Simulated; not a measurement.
Starting structure for Cu on the 1x1 (111) surface of fcc Ni, ferromagnetic, one in a 1x1 cell, started at the site 'bridge Ni-Ni (span 2.5 Å)'.

```xyz
5
Lattice="2.4886 0.0000 0.0000 -1.2443 2.1552 0.0000 0.0000 0.0000 25.5000" Properties=species:S:1:pos:R:3 pbc="T T T"
Ni     0.0000     1.4368     9.7295
Ni     1.2443     0.7184    11.7361
Ni     0.0000     0.0000    13.7639
Ni     0.0000     1.4368    15.7705
Cu     0.6221     0.3592    18.0905
```

These are PBE (plane waves to 420 eV, PAW) values and carry that method's errors.

Set-up: 5 atoms, 6.0 Å thick at the start under the adsorbate (thin: gaps and levels are the slab's own); mesh 14x14x1; 0.1 eV smearing; dipole correction on; 2 atoms held, the rest relaxed; held to the start's symmetry, so lower structures may exist; spin-polarised, no spin-orbit, no U, no dispersion correction. Held atoms (counted from 1): 1, 2.

### Question
Which atoms move most when this structure relaxes, how far, and what energy is gained?

### Answer
the energy falls by 0.12 eV. The run ends with a moment of 2.5 μB a cell. At the end it is bonded to 3 Ni. In PBE it is, or lies within 0.03 eV of, the lowest of the starts that converged. Moves over a fifth of the largest (Å, atoms counted from 1):

```tsv
atom	Δx	Δy	Δz
Cu5	0.62	0.36	-0.22
```

Path of the relaxation:

```
step  E − E_final (eV)  largest force component (eV/Å)
----  ----------------  ------------------------------
1                0.119                           0.569
2                0.077                           0.345
3                0.064                           0.112
4                0.049                           0.138
6                0.003                           0.106
7                0.000                           0.060
8                0.000                           0.001
9                0.000                           0.001
```
